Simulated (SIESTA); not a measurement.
Input and output of a self-consistent single point for NiH₂O₂ (P-3m1, 5 atoms in the cell) (SIESTA)

Level of theory: GGA PBEsol, numerical atomic orbitals DZP, PseudoDojo PBEsol standard norm-conserving potentials (rewritten from UPF to PSML) (SIESTA).

This input was run:

```
# files in the folder: Ni.psml H.psml O.psml (PseudoDojo PBEsol standard)
SystemName  Ni(HO)2
SystemLabel Ni(HO)2

NumberOfAtoms                5
NumberOfSpecies              3
%block ChemicalSpeciesLabel
  1 28 Ni
  2 1 H
  3 8 O
%endblock ChemicalSpeciesLabel
LatticeConstant              3.125120 Ang
%block LatticeVectors
     1.000000000    0.000000000    0.000000000
    -0.500000000    0.866025305    0.000000000
     0.000000000    0.000000000    1.431449032
%endblock LatticeVectors
AtomicCoordinatesFormat      Fractional
%block AtomicCoordinatesAndAtomicSpecies
     0.000000000    0.000000000    0.000000000  1
     0.333333000    0.666667000    0.559070000  2
     0.666667000    0.333333000    0.440930000  2
     0.333333000    0.666667000    0.775120000  3
     0.666667000    0.333333000    0.224880000  3
%endblock AtomicCoordinatesAndAtomicSpecies

XC.functional                GGA
XC.authors                   PBEsol
PAO.BasisSize                DZP
PAO.EnergyShift              0.01 Ry
MeshCutoff                   400 Ry
%block kgrid.MonkhorstPack
    6   0   0  0.0
    0   6   0  0.0
    0   0   4  0.0
%endblock kgrid.MonkhorstPack
OccupationFunction           FD
ElectronicTemperature        232.09 K
Spin                         polarized
%block DM.InitSpin
  1 +2.00
  2 +0.00
  3 +0.00
  4 +0.00
  5 +0.00
%endblock DM.InitSpin

MaxSCFIterations             150
SCF.Mixer.Method             Pulay
SCF.Mixer.Weight             0.1
SCF.Mixer.History            6
SCF.DM.Tolerance             1.0E-04
Diag.ParallelOverK           true
WriteForces                  true
Charge.Mulliken              end
```

Output (repeated stretches shortened):

```
reinit: Reading from file input.fdf

reinit: System Name: Ni(HO)2
reinit: System Label: Ni(HO)2

NOTE on units for spin output:
{S} is the spin magnetic moment, in units of the Bohr magneton,
assuming a g-factor for the electron spin of exactly 2.
The spin magnetic moment is then numerically equal to the charge inbalance,
in units of electrons, between the spin-up and -down channels.

coor:   Atomic-coordinates input format  =     Fractional

siesta: Atomic coordinates (Bohr) and species
siesta:      0.00000   0.00000   0.00000  1        1
siesta:     -0.00000   3.40961   4.72615  2        2
siesta:      2.95281   1.70480   3.72744  2        3
siesta:     -0.00000   3.40961   6.55255  3        4
siesta:      2.95281   1.70480   1.90104  3        5

siesta: System type = bulk

initatomlists: Number of atoms, orbitals, and projectors:      5    55    54

siesta: ******************** Simulation parameters ****************************
redata: Spin configuration                          = collinear
redata: Time-Reversal Symmetry                      = T
redata: Number of Atomic Species                    =        3
redata: Mesh Cutoff                                 =   400.0000 Ry
redata: Net charge of the system                    =     0.0000 |e|
redata: Min. number of SCF Iter                     =        0
redata: Max. number of SCF Iter                     =      150
redata: SCF convergence failure will abort job
redata: SCF mix quantity                            = Hamiltonian
redata: Mix DM or H after convergence               =   F
redata: Recompute H after scf cycle                 =   F
redata: Mix DM in first SCF step                    =   T
redata: No kicks to SCF
redata: DM Mixing Weight for Kicks                  =     0.5000
redata: Require Harris convergence for SCF          =   F
redata: Harris energy tolerance for SCF             =     0.000100 eV
   [... lines left out ...]
diag: Used triangular part                          = Lower
diag: Absolute tolerance                            =  0.100E-15
diag: Orthogonalization factor                      =  0.100E-05
diag: Memory factor                                 =  1.0000

superc: Internal auxiliary supercell:     7 x     7 x     5  =     245
superc: Number of atoms, orbitals, and projectors:   1225  13475  13230

                        Single-point calculation

superc: Internal auxiliary supercell:     7 x     7 x     5  =     245
superc: Number of atoms, orbitals, and projectors:   1225  13475  13230

outcell: Unit cell vectors (Ang):
        3.125120    0.000000    0.000000
       -1.562560    2.706433    0.000000
        0.000000    0.000000    4.473450

outcell: Cell vector modules (Ang)   :    3.125120    3.125120    4.473450
outcell: Cell angles (23,13,12) (deg):     90.0000     90.0000    120.0000
outcell: Cell volume (Ang**3)        :     37.8361
new_DM -- step:     1
Initializing Density Matrix...

Attempting to read DM from file... Failed...
DM filled with atomic data (user-defined):

InitMesh: MESH = 36 x 36 x 54 = 69984
InitMesh: Mesh cutoff (required, used) =   400.000   402.721 Ry

stepf: Fermi-Dirac step function
        iscf     Eharris(eV)        E_KS(eV)     FreeEng(eV)     dDmax    Ef(eV) dHmax(eV)
   scf:    1    -5458.264244    -5475.962965    -5475.970975  0.612093 -1.104374 23.137351
     spin moment: {S} , |S| = {        0.0        0.0    2.18166 }     2.18166
   scf:    2    -5492.472000    -5485.685833    -5485.686160  0.122204 -2.609777 10.052523
     spin moment: {S} , |S| = {        0.0        0.0    2.00359 }     2.00359
   scf:    3    -5489.210156    -5487.805670    -5487.805670  0.082237 -3.559182  3.648141
     spin moment: {S} , |S| = {        0.0        0.0    2.00000 }     2.00000
   scf:    4    -5488.011783    -5488.110113    -5488.110113  0.055907 -4.155204  1.431811
     spin moment: {S} , |S| = {        0.0        0.0    2.00000 }     2.00000
   scf:    5    -5487.633146    -5487.994302    -5487.994302  0.040476 -3.611724  2.616077
     spin moment: {S} , |S| = {        0.0        0.0    2.00000 }     2.00000
   scf:    6    -5488.223649    -5488.139192    -5488.139192  0.020900 -3.800249  0.785161
   [... lines left out ...]
   scf:    9    -5488.154290    -5488.153738    -5488.153738  0.004568 -4.050329  0.009212
     spin moment: {S} , |S| = {        0.0        0.0    2.00000 }     2.00000
   scf:   10    -5488.153312    -5488.153598    -5488.153598  0.001007 -4.059489  0.087549
     spin moment: {S} , |S| = {        0.0        0.0    2.00000 }     2.00000
   scf:   11    -5488.153807    -5488.153769    -5488.153769  0.001047 -4.049226  0.004043
     spin moment: {S} , |S| = {        0.0        0.0    2.00000 }     2.00000
   scf:   12    -5488.153769    -5488.153769    -5488.153769  0.000038 -4.049539  0.001563
     spin moment: {S} , |S| = {        0.0        0.0    2.00000 }     2.00000
   scf:   13    -5488.153770    -5488.153770    -5488.153770  0.000106 -4.049611  0.000287
     spin moment: {S} , |S| = {        0.0        0.0    2.00000 }     2.00000
   scf:   14    -5488.153770    -5488.153770    -5488.153770  0.000003 -4.049615  0.000294
     spin moment: {S} , |S| = {        0.0        0.0    2.00000 }     2.00000
SCF Convergence by DM+H criterion
max |DM_out - DM_in|         :     0.0000026217
max |H_out - H_in|      (eV) :     0.0002938990
SCF cycle converged after 14 iterations

Using DM_out to compute the final energy and forces

siesta: E_KS(eV) =            -5488.1538

siesta: E_KS - E_eggbox =     -5488.1538

siesta: Atomic forces (eV/Ang):
     1    0.000000   -0.000000   -0.000000
     2    0.000017   -0.000010   -1.163897
     3   -0.000017    0.000010    1.163897
     4   -0.000051    0.000029    1.313979
     5    0.000051   -0.000029   -1.313979
   Tot    0.000000   -0.000000   -0.000000
   Max    1.313979
   Res    0.640957    sqrt( Sum f_i^2 / 3N )
   Max    1.313979    constrained

Stress tensor Voigt[x,y,z,yz,xz,xy] (kbar):       50.00       50.08      -29.19        0.00       -0.00        0.07
(Free)E + p*V (eV/cell)    -5488.7119
Target enthalpy (eV/cell)    -5488.1538

siesta: Program's energy decomposition (eV):
siesta: Ebs     =      -880.020187
siesta: Eions   =      7152.928738
siesta: Ena     =       550.405682
siesta: Ekin    =      2798.030366
siesta: Enl     =      -882.119809
siesta: Eso     =         0.000000
siesta: Edftu   =         0.000000
siesta: DEna    =        18.474091
siesta: DUscf   =         1.765653
siesta: DUext   =         0.000000
siesta: Ex      =      -771.689943
siesta: Ec      =       -50.091070
siesta: Exc     =      -821.781013
siesta: Eharris =     -5488.153770
siesta: Etot    =     -5488.153770
siesta: FreeEng =     -5488.153770

siesta: Atomic forces (eV/Ang):
siesta:      1    0.000000   -0.000000   -0.000000
siesta:      2    0.000017   -0.000010   -1.163897
siesta:      3   -0.000017    0.000010    1.163897
siesta:      4   -0.000051    0.000029    1.313979
siesta:      5    0.000051   -0.000029   -1.313979
siesta: ----------------------------------------
siesta:    Tot    0.000000   -0.000000   -0.000000

siesta: Stress tensor (static) (eV/Ang**3):
siesta:     0.031209    0.000043   -0.000002
siesta:     0.000043    0.031258    0.000001
siesta:    -0.000002    0.000001   -0.018217

siesta: Cell volume =         37.836118 Ang**3

siesta: Pressure (static):
   [... lines left out ...]
siesta:         -23.63209670        -60.60337045  kBar
   [... lines left out ...]

mulliken: Spin DOWN

Species: Ni
Atom  Qatom  Qorb
               3s      4s      4s      3py     3pz     3px     4py     4pz
               4px     3dxy    3dyz    3dz2    3dxz    3dx2-y2 3dxy    3dyz
               3dz2    3dxz    3dx2-y2
   1  7.952   0.996   0.380  -0.124   1.002   1.001   1.002   0.135   0.120
              0.135   0.748   0.520   1.019   0.520   0.748  -0.051  -0.047

             -0.056  -0.047  -0.051

Species: H
Atom  Qatom  Qorb
               1s      1s      2Ppy    2Ppz    2Ppx
   2  0.537   0.215   0.216   0.031   0.044   0.031
   3  0.537   0.215   0.216   0.031   0.044   0.031

Species: O
Atom  Qatom  Qorb
               2s      2s      2py     2pz     2px     2py     2pz     2px
               3Pdxy   3Pdyz   3Pdz2   3Pdxz   3Pdx2-y2
   4  2.988   0.696   0.090   0.778   0.401   0.778   0.003   0.214   0.003
              0.005   0.003   0.009   0.003   0.005
   5  2.988   0.696   0.090   0.778   0.401   0.778   0.003   0.214   0.003
              0.005   0.003   0.009   0.003   0.005

mulliken: Qtot =       15.000

Mulliken Atomic Populations:
Atom #   charge [q] valence [e]      Sz [e]  Species
     1     0.468319   17.531681    1.628471  Ni
     2    -0.082158    1.082158    0.009027  H
     3    -0.082158    1.082158    0.009027  H
     4    -0.152001    6.152001    0.176738  O
     5    -0.152001    6.152001    0.176738  O
 Total     0.000000                2.000000
```

The run converged in 14 iterations.

The starting cell comes from a database of computed structures (which also holds hypothetical and non-ambient phases and stackings), without a prior relaxation at this level. With one magnetic atom in the cell only a parallel order is possible. Values carry the incompleteness of an atom-centred basis. Forces in this geometry exceed 1 eV/Å.
